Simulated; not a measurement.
Start of a relaxation of (Al,Ge)(As,Ge) alloy cell AlAsGe2 (zinc blende start), prepared with a machine-learned potential:

```xyz
32
Lattice="-5.7584 5.7601 5.7601 5.7584 -5.7549 5.7549 5.7584 5.7549 -5.7549" Properties=species:S:1:pos:R:3 pbc="T T T"
Ge     5.8123     2.8775    -2.8775
Ge     5.8123     0.0000     0.0000
Ge     5.8123    -2.8775     2.8775
Al     2.8603     5.7562    -2.8762
Ge     0.0539     0.0000     0.0000
Al     2.8603     2.8788     0.0013
Al     2.8603     0.0013     2.8788
Ge     5.8123     2.8801     2.8801
Al     2.8603    -2.8762     5.7562
Ge     0.0539     5.7575     0.0026
Ge     0.0539     2.8801     2.8801
Al     2.8603     5.7588     2.8814
Ge     0.0539     0.0026     5.7575
Al     2.8603     2.8814     5.7588
Al    -2.8981     5.7588     2.8814
Al    -2.8981     2.8814     5.7588
Ge     1.4077    -1.4374     4.3175
Ge     7.1661     1.4400     1.4400
Ge     1.4077     4.3175    -1.4374
As    -1.4428     1.4413     4.3188
Ge     1.4077     1.4400     1.4400
As     4.3157     4.3188     1.4413
As     4.3157     1.4413     4.3188
Ge    -4.3507     4.3201     4.3201
As    -1.4428     4.3188     1.4413
Ge     1.4077     7.1976     1.4426
Ge     1.4077     4.3201     4.3201
As     4.3157    -4.3162     4.3162
Ge     1.4077     1.4426     7.1976
As     4.3157     4.3162    -4.3162
As     4.3157     1.4387    -1.4387
As     4.3157    -1.4387     1.4387
```

Computed with PBE (plane waves to 420 eV, PAW). Scalar-relativistic, without spin–orbit coupling. Its k-point mesh 3×3×3, Fermi–Dirac width 0.01 eV.

Held fixed: nothing of the cell; free forces relaxed under 0.03 eV/Å.

### Question
What does it relax into, and how much energy is released?

### Answer
The energy falls by 0.209 eV, and the end has space group Pmm2, which the start had and the run cannot lower.

```xyz
32
Lattice="-5.7387 5.7667 5.7667 5.7387 -5.8358 5.8358 5.7387 5.8358 -5.8358" Properties=species:S:1:pos:R:3 pbc="T T T"
Ge     5.7825     2.9179    -2.9179
Ge     5.7825     0.0000     0.0000
Ge     5.7825    -2.9179     2.9179
Al     2.8284     5.8186    -2.9352
Ge     0.0438     0.0000     0.0000
Al     2.8284     2.9006    -0.0173
Al     2.8284    -0.0173     2.9006
Ge     5.7825     2.8833     2.8833
Al     2.8284    -2.9352     5.8186
Ge     0.0438     5.8013    -0.0346
Ge     0.0438     2.8833     2.8833
Al     2.8284     5.7840     2.8660
Ge     0.0438    -0.0346     5.8013
Al     2.8284     2.8660     5.7840
Al    -2.9103     5.7840     2.8660
Al    -2.9103     2.8660     5.7840
Ge     1.4571    -1.4763     4.3596
Ge     7.1958     1.4417     1.4417
Ge     1.4571     4.3596    -1.4763
As    -1.4599     1.4244     4.3423
Ge     1.4571     1.4417     1.4417
As     4.2788     4.3423     1.4244
As     4.2788     1.4244     4.3423
Ge    -4.2816     4.3250     4.3250
As    -1.4599     4.3423     1.4244
Ge     1.4571     7.2429     1.4071
Ge     1.4571     4.3250     4.3250
As     4.2788    -4.3769     4.3769
Ge     1.4571     1.4071     7.2429
As     4.2788     4.3769    -4.3769
As     4.2788     1.4590    -1.4590
As     4.2788    -1.4590     1.4590
```
